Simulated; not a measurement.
## Alloy series in WSi2

The reference is WSi2 (space group I4/mmm, No. 139; a = 3.212 Å, c = 7.804 Å).

The other end (x = 1) is Os₂W (space group I4/mmm, No. 139; a hypothetical phase, not in the database extracts checked): 15.05 Å³/atom, gap zero; this end may not be an ambient phase.

Os replaces a fraction x of Si; each row is one arrangement (x, atoms in the cell, starting space group or random), fully relaxed.

The values are results of r2SCAN/PAW, scalar-relativistic without spin-orbit coupling, not measurements.

Candidates:
(a) x(Os) = 0.5, 12 atoms, Pnma
(b) x(Os) = 0.375, 12 atoms, Pmm2
(c) x(Os) = 0.625, 12 atoms, P4mm

Base values:

```
Item               Result
---------------  --------
Volume per atom  13.42 Å³
```

### Question
Order them by volume per atom, highest first.

### Answer
(a) x(Os) = 0.5, 12 atoms, Pnma (14.09 Å³), (c) x(Os) = 0.625, 12 atoms, P4mm (14.04 Å³), (b) x(Os) = 0.375, 12 atoms, Pmm2 (13.91 Å³)

These are small ordered cells, not random alloys; other orderings at the same x differ. Stability against distortions was not tested. The final runs are not spin-polarised. Under x(Os) = 0.5, 12 atoms, Pnma, x(Os) = 0.375, 12 atoms, Pmm2 and x(Os) = 0.625, 12 atoms, P4mm the cell changed shape so far that it is another structure.
